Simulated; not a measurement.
Take a 16-atom supercell of TiAl (space group P4/mmm, No. 123; a = 2.8241 Å, c = 4.0706 Å) at its relaxed geometry as the base.

Level of theory: plane-wave PAW DFT at the PBE level (unnamed code 420 eV), no spin-orbit coupling, earlier PAW set.

For the base:

| Item | Value |
|---|---|
| Pressure | 0.0 GPa |
| Mean distance from the defect site to its nearest host atoms | 2.82 Å |

The change: one Al atom is replaced by Tl, atoms relaxed at fixed cell, starting from a slightly rattled geometry.

### Question
Estimate the effect on the pressure.

### Answer
The pressure goes from zero to 3.0 GPa.

### Question
Predict the new mean distance from the defect site to its nearest host atoms.

### Answer
The mean distance from the defect site to its nearest host atoms stays essentially unchanged (2.82 Å against 2.83 Å).

### Question
How does this affect the largest displacement of a host atom from its site in the perfect cell?

### Answer
The largest displacement of a host atom from its site in the perfect cell comes out as 0.10 Å.

The cell is small, so the values are those of an ordered compound at a high defect concentration; dilute-limit values will differ. The final runs are not spin-polarised. The defect cell is not spin-polarised.
